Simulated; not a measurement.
## Unnamed-code run on SrCd2P2 (P-3m1, 5 atoms in the cell): self-consistent single point

Computed with LDA (PW92), default PAW files made with PBE (plane waves; the unnamed code).

The input file:

Unnamed-code input:
```yaml
# Sr(CdP)2
crystal:
  lattice:
    - [4.275822, 0.000000, 0.000000]
    - [-2.137910, 3.702970, 0.000000]
    - [0.000000, 0.000000, 7.397275]
  atoms:
    - { symbol: Sr, position_ang: [0.000000, 0.000000, 0.000000] }
    - { symbol: Cd, position_ang: [-0.000001, 2.468648, 4.660283] }
    - { symbol: Cd, position_ang: [2.137913, 1.234322, 2.736992] }
    - { symbol: P, position_ang: [-0.000001, 2.468648, 1.923291] }
    - { symbol: P, position_ang: [2.137913, 1.234322, 5.473983] }
kpoints:
  mp_grid:
    grid: [7, 7, 4]
hamiltonian:
  xc: lda
  pseudopotentials:
    kind: paw
scf:
  occupations:
    method: methfessel_paxton
    width: 0.272 eV
output:
  forces: true
  eigenvalues: true
  stress: true
```

The program printed (abridged):

```
WARN the atoms were moved onto the symmetric positions of the space group found under crystal.symmetry.tolerance 1.0e-5 (fractional …
WARN basis.ecutwfc = 420 eV, the default
WARN dft: RAYON_NUM_THREADS=1 ignored (pool sized by the plan → 1); use --threads N
Pseudopotentials: kind: paw
Pseudopotential: Sr, paw, valence charge 10
Pseudopotential: Cd, paw, valence charge 20
Pseudopotential: P, paw, valence charge 5
Crystal: 5 atoms, lattice volume = 117.123 Å³
Basis set: ecut = 420 eV, 2311 PW (Γ)
Bands: 36, of which v1, the nominal top of the filled ones, is band 30 counted from 1 (29 counted from 0)
Symmetry: 12 space group operations
Space group: P-3m1 (ITA 164), of the structure as read, at distance tolerance 4.9e-5 Å
k-points: 28 of 196
PAW frozen core: Sr, regenerated for the run's functional, and the local potential with it
PAW frozen core: Cd, regenerated for the run's functional, and the local potential with it
PAW frozen core: P, regenerated for the run's functional, and the local potential with it
Initial density: superposition of atomic densities (neutral atoms: chi_scale 0, normalization atom), corrected by the library's trained network
Initial wavefunctions: pseudopotential atomic-orbital guess
Eigensolver: davidson
Functional: x = slater, c = lda
SCF iter   1: F=—  HF=-21135.141112 eV  |F-HF|=—  |Δ(HF+E_count)|=         —  Δρ=7.76e-3  dr2=7.31e-2  ethr=1.77e-3  ⟨swp⟩=8.0  Hψ=4819  notcnv=0
all-band conjugate gradients solve this SCF's bands
preconditioner: auto → Resta (q_TF=auto, 2.440 Å⁻¹)
SCF iter   2: F=—  HF=-21135.125323 eV  |F-HF|=—  |Δ(HF+E_count)|=   1.58e-2  S|Δr|=    0.00e0  Δρ=3.27e-3  dr2=1.28e-2  ethr=1.22e-4  ⟨swp⟩=2.2  Hψ=1726  notcnv=0  defer=1
SCF iter   3: F=—  HF=-21135.121985 eV  |F-HF|=—  |Δ(HF+E_count)|=   3.34e-3  S|Δr|=    0.00e0  Δρ=9.25e-4  dr2=9.36e-4  ethr=2.13e-5  ⟨swp⟩=2.0  Hψ=1159  notcnv=0  defer=1
SCF iter   4: F=—  HF=-21135.121826 eV  |F-HF|=—  |Δ(HF+E_count)|=   1.59e-4  S|Δr|=    0.00e0  Δρ=2.18e-4  dr2=6.96e-5  ethr=1.56e-6  ⟨swp⟩=2.1  Hψ=1134  notcnv=0  defer=1
SCF iter   5: F=—  HF=-21135.121829 eV  |F-HF|=—  |Δ(HF+E_count)|=   3.39e-6  S|Δr|=    0.00e0  Δρ=5.77e-5  dr2=4.19e-6  ethr=1.16e-7  ⟨swp⟩=2.1  Hψ=1211  notcnv=0  defer=1
SCF iter   6: F=—  HF=-21135.121830 eV  |F-HF|=—  |Δ(HF+E_count)|=   1.11e-6  S|Δr|=    0.00e0  Δρ=1.30e-5  dr2=3.07e-7  ethr=6.98e-9  ⟨swp⟩=2.2  Hψ=1591  notcnv=0  defer=1
SCF iter   7: F=-21135.121830 eV  HF=-21135.121830 eV  |F-HF|=7.00e-8  |Δ(HF+E_count)|=   2.70e-8  S|Δr|=    0.00e0  Δρ=6.83e-6  dr2=8.50e-8  ethr=1.67e-10  ⟨swp⟩=12.3  Hψ=5438  notcnv=0
SCF 1 converged in 7 iterations: F = -21135.121830 eV  dr2 = 8.50e-8
SCF converged after 7 iterations
Stability not checked (fill_not_monotonic)
Free energy (F): -21135.121830 eV
Harris-Foulkes:  -21135.121830 eV  (|F-HF|=7.00e-8)
Internal energy: -21135.124199 eV  (E = F + TS)
E sigma→0 (E₀):  -21135.122422 eV
Entropy (-TS):   0.002369 eV (0.474 meV/atom)
Fermi energy:    9.691139 eV
Step filling:    the computed levels leave a gap of 0.5615 eV = 2.1 smearing widths
--- Per-component energies (eV) ---
  E_band       = -1012.110864
  E_kinetic    = 1396.343042
  E_local      = -9088.111247  (includes V_loc(G=0)·N_el)
  E_nonlocal   = 356.417746
  E_hartree    = 4095.482508
  E_xc         = -646.389597
  E_vxc        = -728.204877  (∫ρ·V_xc dr)
  E_paw        = -11570.043441  (= ΣΔE_a)
  E_vpaw       = -1139.493761  (= ΣTr[D̂ρ^β])
  E_aug_tail   = 0.000025  (compensation charges beyond the density's cutoff)
  E_ewald      = -5680.885211
  E_core_change = 2.061976  (= ΣΔE_core)
  E_smearing   = 0.002369  (= −TS)
  E_closure    = 0.000000  (closes the sum)
  Σ components = -21135.121830   (vs F -21135.121830, Δ=0.00e0)
--- Forces (eV/Å), atoms counted from 1 ---
  atom   1  Sr    -0.00000000    -0.00000000     0.00000000
  atom   2  Cd    -0.00000000    -0.00000000     0.11747657
  atom   3  Cd     0.00000000     0.00000000    -0.11747657
  atom   4  P     -0.00000000    -0.00000000    -0.20808083
  atom   5  P      0.00000000     0.00000000     0.20808083
  max |Σ_I F_I| component: 2.78e-17 eV/Å
--- Stress (GPa, compression-positive) ---
       -1.692592      -0.000000       0.000000
       -0.000000      -1.692592      -0.000000
        0.000000      -0.000000      -3.716615
  P = ⅓ Tr σ = -2.3673 GPa (-23.673 kbar)
  The stress holds the Pulay correction. Without it, at fixed plane waves, as pw.x and ABINIT print it: P = -2.3923 GPa
--- Band table (eV; the first three rows and the last of 28) ---
  k-point 0: bands = ["-92.7868", "-92.7854", "-53.9377", "-53.9283", "-53.9252", "-53.9252", "-53.9177", "-53.9177", "-25.4890", "-7.6474", "-7.4857", "-7.4857", "-1.5113", "-0.9451", "0.6244", "0.6244", "0.6576", "0.6576", "1.0398", "1.0398", [...]
  k-point 1: bands = ["-92.7868", "-92.7854", "-53.9377", "-53.9283", "-53.9252", "-53.9252", "-53.9177", "-53.9177", "-25.4890", "-7.6488", "-7.4857", "-7.4857", "-1.4155", "-1.0080", "0.6221", "0.6221", "0.6605", "0.6605", "1.0421", "1.0421", [...]
  k-point 2: bands = ["-92.7868", "-92.7854", "-53.9377", "-53.9283", "-53.9252", "-53.9252", "-53.9177", "-53.9177", "-25.4890", "-7.6502", "-7.4857", "-7.4857", "-1.2231", "-1.1670", "0.6198", "0.6198", "0.6634", "0.6634", "1.0444", "1.0444", [...]
  k-point 27: bands = ["-92.7862", "-92.7859", "-53.9357", "-53.9344", "-53.9264", "-53.9202", "-53.9190", "-53.9169", "-25.4770", "-7.6567", "-7.6000", "-7.5778", "-0.8854", "-0.8414", "0.7360", "0.8498", "0.8631", "0.9605", "0.9871", "1.0653", [...]
```

The run converged in 7 iterations.

The starting cell was generated: these elements placed on a structure prototype, without a prior relaxation; it need not be a known phase or ordering of this composition. Its lattice was rescaled by a random factor within 2.5 % of one. The unnamed code's pressure includes its estimate of the finite-basis (Pulay) stress. A gap is left out here, as mesh or smearing make it unsure.
